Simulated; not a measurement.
A structure of AlN-ML on WS2 (WS2 trigonal-prismatic (1H); AlN-ML a predicted or substrate-bound sheet, here free; layers strained to one cell) off equilibrium:

```
CELL_PARAMETERS angstrom
      3.15936     0.00000     0.00000
     -1.57968     2.73608     0.00000
      0.00000     0.00000    24.49000
ATOMIC_POSITIONS crystal
  S  0.66667 0.33333 0.36750
  W  0.33333 0.66667 0.43160
  S  0.66667 0.33333 0.49571
  Al 0.00000 0.00000 0.63250
  N  0.33333 0.66667 0.63250
```

All values below come from PBE+D3(BJ) (plane waves to 420 eV, PAW). No spin–orbit coupling. Its k-point mesh 12×12×1, Fermi–Dirac width 0.01 eV. A dipole correction is on.

**Question.** What forces act on the atoms (eV/Å, in the order given)?

**Answer.** 
```json
[
 {"atom": "S1", "Fx": "0.000", "Fy": "0.000", "Fz": "-0.115"},
 {"atom": "W2", "Fx": "0.000", "Fy": "0.000", "Fz": "0.012"},
 {"atom": "S3", "Fx": "0.000", "Fy": "0.000", "Fz": "0.191"},
 {"atom": "Al4", "Fx": "0.000", "Fy": "0.000", "Fz": "-0.131"},
 {"atom": "N5", "Fx": "0.000", "Fy": "0.000", "Fz": "0.044"}
]
```
